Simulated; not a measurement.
Cell and atoms of amorphous Ta24N24Cu: The frame is taken from the quench, at a set temperature of 300 K (mean kinetic temperature of the stretch 313 K), run with the CHGNet potential and a short-range wall. N atoms were pushed apart under 1.9 Å during the dynamics, to hinder bonds among them. The volume is set by the preparation, not predicted. It is a model cell: composition and starting density were chosen by hand, and all elements were melted together. Levels lie close to the Fermi energy in this frame, and no moments were tried. The stretch lasted under a few ps.

```xyz
49
Lattice="8.2830 0.0000 0.0000 0.0000 8.2830 0.0000 0.0000 0.0000 8.2830" Properties=species:S:1:pos:R:3 pbc="T T T"
Ta     6.6366     4.8581     4.2693
Ta     5.1110     2.2874     1.5904
Ta     4.3517     6.5013     4.8279
Ta     1.6585     6.4002     3.2278
Ta     3.4466     4.2434     6.7118
Ta     0.5152     0.9841     1.2511
Ta     7.1970     6.1697     7.2728
Ta     7.1546     0.8125     6.7480
Ta     4.5881     7.3262     7.5390
Ta     1.5806     7.7917     7.3580
Ta     3.9451     1.6320     7.1464
Ta     0.2809     4.1086     1.4537
Ta     1.1610     5.5138     5.6412
Ta     6.9162     2.1699     3.8177
Ta     3.1016     0.3321     1.6290
Ta     2.5325     5.8560     0.5944
Ta     6.9536     7.7586     4.2218
Ta     6.2784     3.3035     6.9938
Ta     5.3485     5.1543     1.4791
Ta     6.4690     7.6364     1.4540
Ta     1.4639     0.2885     4.6167
Ta     1.0033     2.7321     6.8423
Ta     1.6592     3.1069     3.9079
Ta     4.1661     1.3386     4.3085
N      2.1724     1.2948     8.2219
N      3.2021     7.8754     3.7958
N      5.5466     0.8279     0.0096
N      7.7230     2.4630     8.2426
N      2.8543     2.3684     5.5458
N      1.7664     4.1392     8.2531
N      7.8201     4.3425     6.1976
N      0.3401     2.3912     2.6692
N      0.2176     7.3834     5.7601
N      0.0914     7.8563     2.7415
N      6.5783     3.6679     2.4463
N      0.4108     4.8355     3.6121
N      0.1721     2.0181     5.2407
N      5.7438     0.7103     2.9294
N      5.6759     1.8362     5.6875
N      4.6106     3.4876     8.2480
N      3.2215     2.2807     2.5647
N      5.1104     4.5180     5.5388
N      7.8816     7.8679     8.2596
N      5.7394     6.2759     3.1620
N      4.3495     6.8975     1.2560
N      2.9289     6.2999     6.5773
N      5.8719     7.2562     5.9855
N      7.3575     5.6912     1.0426
Cu     3.5701     4.4637     3.1372
```

Level of theory: PBE, scalar-relativistic without spin-orbit coupling (plane waves to 420 eV, PAW). Sampling: one k-point at (1/4, 1/4, 1/4); Fermi-Dirac width 0.1 eV; no spin polarisation, though the count of electrons is odd. One k-point is coarse where levels lie close to the Fermi energy, as here: forces can move by some tenths of an eV/Å on a denser mesh.

What static pressure (without the ions' kinetic part) does the frame have on this sampling and cutoff?

149.4 kbar

Which atoms bear the largest forces, and how large is the r.m.s. force component?

Ta4 (4.35 eV/Å along [0.13, -0.15, -0.98]), Ta22 (3.53 eV/Å along [0.70, -0.02, 0.71]), Ta17 (2.92 eV/Å along [-0.34, -0.93, 0.15]), N37 (2.80 eV/Å along [-0.25, -0.34, -0.91]), Ta19 (2.72 eV/Å along [0.38, -0.38, -0.84]), Ta23 (2.61 eV/Å along [0.38, -0.45, 0.81]), Ta21 (2.51 eV/Å along [-0.32, 0.91, 0.25]), Ta18 (2.47 eV/Å along [0.19, 0.97, -0.17]). The r.m.s. component is 1.05 eV/Å.
